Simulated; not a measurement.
Structure of partly ordered Zr19O36 on rock-salt TiN (001) (periodic cell): The frame is taken from a snapshot of dynamics held at 300 K (mean kinetic temperature of the stretch 331 K), run with the CHGNet potential and a short-range wall. O and N atoms were pushed apart under 1.9 Å during the dynamics, to hinder bonds among them. The film was packed at a set density and make-up, and crystal atoms are held in the hot stages. The stretch lasted under a few ps.

```
CELL_PARAMETERS angstrom
      8.49380     0.00000     0.00000
      0.00000     8.49380     0.00000
      0.00000     0.00000    19.58601
ATOMIC_POSITIONS crystal
  N  0.23048 0.25799 0.01359
  N  0.98367 0.99815 0.01531
  N  0.22152 0.76108 0.01107
  N  0.97095 0.50617 0.00895
  N  0.73287 0.23085 0.01392
  N  0.48772 0.00016 0.00602
  N  0.72008 0.73673 0.00980
  N  0.47823 0.49887 0.01309
  N  0.23114 0.99396 0.11881
  N  0.97658 0.25561 0.12477
  N  0.22318 0.50206 0.12473
  N  0.98308 0.74923 0.12093
  N  0.72387 0.99971 0.12004
  N  0.48122 0.24352 0.12064
  N  0.72781 0.49282 0.11883
  N  0.48060 0.75591 0.11872
  N  0.23376 0.24944 0.22995
  N  0.97962 0.00142 0.22915
  N  0.24280 0.74577 0.23898
  N  0.97425 0.51375 0.22563
  N  0.72348 0.25436 0.23107
  N  0.48719 0.00629 0.22689
  N  0.73750 0.75320 0.23409
  N  0.48548 0.50633 0.23036
  N  0.24413 0.01715 0.32917
  N  0.99611 0.25270 0.34442
  N  0.23758 0.52229 0.33942
  N  0.98520 0.76989 0.35122
  N  0.73665 0.00717 0.34816
  N  0.48983 0.25406 0.33939
  N  0.73975 0.50945 0.33779
  N  0.48169 0.75511 0.33992
  Ti 0.97877 0.25628 0.01810
  Ti 0.24155 0.99778 0.01587
  Ti 0.96357 0.75243 0.01630
  Ti 0.23481 0.50320 0.01703
  Ti 0.47814 0.25212 0.01604
  Ti 0.73616 0.00478 0.01303
  Ti 0.47906 0.75235 0.01734
  Ti 0.71698 0.48511 0.01702
  Ti 0.97381 0.00656 0.11914
  Ti 0.23277 0.25244 0.12706
  Ti 0.97605 0.48742 0.12029
  Ti 0.22589 0.76091 0.12246
  Ti 0.47272 0.00373 0.12271
  Ti 0.71534 0.24026 0.12086
  Ti 0.47699 0.50655 0.12149
  Ti 0.72532 0.75404 0.12769
  Ti 0.99089 0.25855 0.23577
  Ti 0.22873 0.00586 0.22100
  Ti 0.97916 0.76516 0.23812
  Ti 0.22684 0.51366 0.23547
  Ti 0.48579 0.24718 0.22600
  Ti 0.74391 0.99782 0.22710
  Ti 0.47852 0.75959 0.22931
  Ti 0.73516 0.50249 0.22781
  Ti 0.99593 0.01534 0.33905
  Ti 0.25181 0.24810 0.33486
  Ti 0.96652 0.51341 0.33595
  Ti 0.23256 0.75231 0.34426
  Ti 0.48410 0.99839 0.33193
  Ti 0.72946 0.26210 0.33512
  Ti 0.47774 0.50665 0.34159
  Ti 0.72817 0.74679 0.33782
  Zr 0.71882 0.69725 0.89841
  Zr 0.42126 0.29636 0.50128
  Zr 0.75654 0.35194 0.66107
  Zr 0.00147 0.75606 0.46068
  Zr 0.08443 0.53860 0.59966
  Zr 0.72322 0.51546 0.48616
  Zr 0.93209 0.93685 0.82270
  Zr 0.05594 0.29384 0.75651
  Zr 0.41356 0.14461 0.68872
  Zr 0.16447 0.85410 0.69749
  Zr 0.45129 0.58393 0.64492
  Zr 0.22978 0.75877 0.89575
  Zr 0.50995 0.01929 0.88431
  Zr 0.68145 0.87067 0.69262
  Zr 0.99636 0.25300 0.46629
  Zr 0.56567 0.35577 0.81395
  Zr 0.71633 0.99746 0.45555
  Zr 0.20893 0.27245 0.90241
  Zr 0.35139 0.90804 0.52742
  O  0.75381 0.24639 0.45524
  O  0.45919 0.26069 0.90468
  O  0.01056 0.15923 0.84069
  O  0.15491 0.84293 0.79804
  O  0.42486 0.89897 0.69563
  O  0.23304 0.80979 0.45185
  O  0.99250 0.32217 0.56032
  O  0.49888 0.74285 0.56527
  O  0.27759 0.33374 0.80392
  O  0.75329 0.97610 0.90278
  O  0.50328 0.49584 0.44982
  O  0.24629 0.61576 0.68895
  O  0.98021 0.44492 0.68272
  O  0.15456 0.82014 0.59131
  O  0.20661 0.53234 0.91572
  O  0.17327 0.10629 0.70386
  O  0.70614 0.80068 0.80009
  O  0.25116 0.02004 0.90932
  O  0.48294 0.06754 0.46793
  O  0.97640 0.76767 0.90205
  O  0.71334 0.74956 0.45348
  O  0.51716 0.11980 0.79356
  O  0.69698 0.47321 0.88912
  O  0.89306 0.65651 0.55388
  O  0.91716 0.89050 0.71529
  O  0.46874 0.76588 0.89610
  O  0.52831 0.37048 0.70192
  O  0.97721 0.51016 0.44263
  O  0.66860 0.11314 0.65690
  O  0.95908 0.00204 0.48120
  O  0.37637 0.12494 0.58283
  O  0.67530 0.63723 0.67862
  O  0.62266 0.41941 0.57505
  O  0.22797 0.27141 0.44621
  O  0.79537 0.33908 0.77119
  O  0.32307 0.45838 0.57079
```

All values below come from PBE, scalar-relativistic without spin-orbit coupling (plane waves to 420 eV, PAW). Sampling: a 2×2×1 Γ-centred mesh; Fermi-Dirac width 0.1 eV; no spin polarisation.

### Question
What static pressure (without the ions' kinetic part) does the frame have on this sampling and cutoff?

### Answer
-10.5 kbar

### Question
What forces act on the atoms?

### Answer

```csv
atom,Fx,Fy,Fz
N1,-0.26,-0.16,0.04
N2,-0.42,0.45,-0.01
N3,0.59,-0.51,-0.21
N4,-0.12,-0.84,1.00
N5,-0.12,2.04,-0.24
N6,-0.22,0.01,0.14
N7,0.53,0.53,0.03
N8,-0.41,0.26,0.33
N9,-0.64,1.54,-0.06
N10,0.18,-0.91,-0.60
N11,0.55,0.25,-0.35
N12,-0.76,0.43,0.42
N13,0.55,-0.38,0.20
N14,-0.82,1.24,-0.12
N15,-0.27,0.67,0.43
N16,-0.32,-0.43,0.97
N17,0.19,0.85,0.61
N18,0.93,1.10,0.70
N19,-1.42,1.61,-1.35
N20,0.85,-0.70,1.41
N21,1.28,-0.23,-0.03
N22,-0.32,-0.55,0.91
N23,-0.89,0.03,-0.62
N24,-0.62,-0.11,0.65
N25,-0.60,-0.98,1.24
N26,-0.83,0.76,0.08
N27,-0.21,-1.16,0.13
N28,-0.21,-0.70,-0.55
N29,-0.15,-0.11,0.31
N30,-0.14,-0.01,-0.21
N31,-1.67,-0.79,0.82
N32,0.18,0.21,-0.11
Ti33,-0.58,-0.39,0.60
Ti34,-1.08,0.89,0.06
Ti35,0.73,-0.60,-0.33
Ti36,-0.47,0.74,0.53
Ti37,0.15,0.31,-0.38
Ti38,0.23,-0.29,-0.24
Ti39,0.00,-0.69,-0.43
Ti40,0.73,-0.78,0.28
Ti41,0.74,-0.22,0.45
Ti42,-0.18,0.06,-1.82
Ti43,0.20,1.56,0.12
Ti44,0.07,-1.68,-0.21
Ti45,1.20,-0.77,-0.52
Ti46,1.63,0.74,0.70
Ti47,-0.08,-0.39,0.65
Ti48,0.68,-0.40,-1.36
Ti49,-1.03,-0.34,-0.58
Ti50,-0.07,-0.71,2.04
Ti51,0.95,-1.40,-0.20
Ti52,0.10,-0.79,-1.36
Ti53,-0.59,0.83,0.95
Ti54,-1.18,0.83,0.92
Ti55,0.68,-0.68,0.01
Ti56,-0.44,0.20,-0.21
Ti57,-0.14,-0.53,-1.47
Ti58,-0.53,0.80,0.22
Ti59,2.53,-0.63,0.28
Ti60,1.17,0.63,-0.72
Ti61,-0.51,0.72,-0.67
Ti62,-0.13,-0.04,-0.09
Ti63,0.80,0.38,-0.64
Ti64,-0.30,0.55,0.14
Zr65,0.44,1.75,-0.42
Zr66,-0.09,0.89,0.53
Zr67,-0.47,-0.63,0.27
Zr68,-0.64,0.12,0.73
Zr69,0.13,0.20,-0.62
Zr70,0.49,0.79,0.48
Zr71,-1.09,-0.62,1.08
Zr72,0.47,-0.42,0.78
Zr73,0.51,0.00,-0.56
Zr74,0.16,0.47,-1.49
Zr75,1.34,-0.40,-2.18
Zr76,-1.55,-0.37,0.78
Zr77,0.32,-0.61,1.46
Zr78,0.53,-0.88,1.74
Zr79,0.65,-0.07,-0.97
Zr80,0.88,0.25,0.39
Zr81,0.19,-0.10,-1.24
Zr82,-0.06,-0.05,-0.57
Zr83,0.07,-1.41,2.15
O84,-0.93,1.28,0.02
O85,0.53,-0.35,0.70
O86,0.02,0.30,0.11
O87,0.28,-0.50,1.22
O88,0.27,-0.23,-0.07
O89,0.09,-0.49,-0.66
O90,-0.32,0.99,1.25
O91,-0.71,1.35,0.21
O92,-0.31,0.44,-1.54
O93,-1.37,0.54,0.24
O94,0.04,-0.84,-0.32
O95,-1.07,0.26,0.10
O96,0.21,0.58,-0.42
O97,0.66,-0.28,-0.34
O98,0.56,-1.87,-1.07
O99,-0.01,0.61,0.07
O100,0.24,1.01,-0.80
O101,0.65,-0.65,-0.51
O102,0.43,-1.24,-0.60
O103,-0.83,-0.04,-0.49
O104,1.07,0.53,-0.59
O105,0.34,-0.09,-1.52
O106,-0.50,-0.31,-0.08
O107,0.79,-0.99,-0.06
O108,0.70,0.48,-0.21
O109,1.06,0.29,0.26
O110,-1.50,0.05,0.55
O111,-0.97,-0.63,0.45
O112,0.15,-0.44,0.23
O113,-0.22,0.46,-0.61
O114,-0.40,0.11,0.54
O115,-0.15,0.36,-0.21
O116,0.72,-0.24,-0.79
O117,0.86,-0.30,0.14
O118,-0.49,-0.54,-0.89
O119,-1.86,0.18,0.66
```
(forces in eV/Å)
